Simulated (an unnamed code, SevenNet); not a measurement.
How the equilibrium lattice constant a of Be₅Au (F-43m, No. 216) moves with the method

No measured value is used here.

```
level (code)           value (Å)
---------------------  ---------
SevenNet-0 (SevenNet)      6.124
LDA (unnamed code)               6.010
PBE (unnamed code)               6.113
PBE+SOC (unnamed code)           6.106
PBEsol (unnamed code)            6.072
PBEsol+SOC (unnamed code)        6.065
PBE-D3(BJ) (unnamed code)        6.012
PBE-D4 (unnamed code)            6.067
rVV10 (unnamed code)             6.123
r²SCAN (unnamed code)            6.097
HSE06 (unnamed code)             6.089
PBE0 (unnamed code)              6.090
```

Density-functional levels without +SOC have no spin–orbit coupling. Cutoffs and k meshes differ between the levels. Dispersion-corrected PBE gave a warning that an interatomic distance lies near a switch of the dispersion term, which can move the cell. The unnamed code's density-functional and Hartree–Fock values are scalar-relativistic unless marked +SOC, with PAW data made under PBE.

Machine-learned potentials (SevenNet-0) are trained on DFT data, which may include these solids.

The unnamed code is a program for electronic structure.
